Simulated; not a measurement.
## Response to strain in Sn

Consider Sn (space group I4_1/amd, No. 141; a = 5.950 Å, c = 3.214 Å; relaxed with 0.1 eV smearing). Axes: x, y, z lie along a, b, c of the conventional cell.

Strains are applied to the cell and any free atomic positions relax; under biaxial strain the out-of-plane vector relaxes too.

Method: PBE, PAW, cutoff 420 eV, spin-orbit coupling left out, earlier PAW set.

Notes on the quantities. pressure: mean of the normal stresses, compression positive; energy relative to the base: free energy F.

```tsv
case	pressure	energy relative to the base	shortest interatomic distance
base	0.0 GPa	0 meV/atom	3.081 Å
biaxial strain +0.64 %, plane normal [001], relaxed out of plane	-0.3 GPa	+0.7 meV/atom	3.098 Å
isotropic strain −5.74 %	12.9 GPa	+156 meV/atom	2.905 Å
uniaxial strain ε_yy = +4.18 %	-1.7 GPa	+9.2 meV/atom	3.143 Å
uniaxial strain ε_zz = +0.59 %	-0.3 GPa	+0.2 meV/atom	3.083 Å
```

A biaxial case was relaxed in a doubled cell and then solved in the primitive one. Whether these cells are dynamically stable was not tested.
